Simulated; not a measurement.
The parent structure is LaBi in the rock salt structure (space group Fm-3m, No. 225).

```
CELL_PARAMETERS angstrom
      0.00000     3.27850     3.27850
      3.27850     0.00000     3.27850
      3.27850     3.27850     0.00000
ATOMIC_POSITIONS crystal
  La 0.50000 0.50000 0.50000
  Bi 0.00000 0.00000 0.00000
```

Levels (PAW): PBEsol (420 eV, no spin-orbit coupling); PBEsol+SOC (420 eV, spin-orbit coupling included).

The geometry is relaxed with PBEsol.

| Quantity | Result |
|---|---|
| PBEsol pressure | 0.0 GPa |

With PBEsol+SOC at the same geometry, the pressure goes from zero to -0.4 GPa.

Single points use the geometry relaxed with PBEsol. Differences between runs with and without spin-orbit coupling are approximate. Whether these cells are dynamically stable was not tested.
